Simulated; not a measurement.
Response to strain in Li2S

Take Li2S in the anti-fluorite structure (space group Fm-3m, No. 225; a = 5.6549 Å) as the base. Axes: x, y, z lie along the cube axes.

Strains are applied to the cell and any free atomic positions relax; under biaxial strain the out-of-plane vector relaxes too.

Computed with an electronic-structure code, PBEsol, PAW, cutoff 420 eV, no spin-orbit coupling.

Notes on the quantities. energy relative to the base: free energy F.

| biaxial strain, plane normal [111], relaxed out of plane (%) | energy relative to the base (meV/atom) |
|---|---|
| -2.5 | 6.2 |
| -2.08 | 4.2 |
| -1.67 | 2.7 |
| -1.25 | 1.5 |
| -0.83 | ? |
| -0.42 | 0.2 |
| 0 | 0.0 |

Question: Fit ΔE = Aε² + Bε³ (ε in %) to the rows shown and predict the withheld row.

Answer: Least squares on the printed values gives A = 0.916 and B = -0.030 meV/atom (largest residual 0.0 meV/atom); this predicts 0.6 meV/atom, and the run gives 0.7 meV/atom, in agreement.

No phonon test of stability was made.
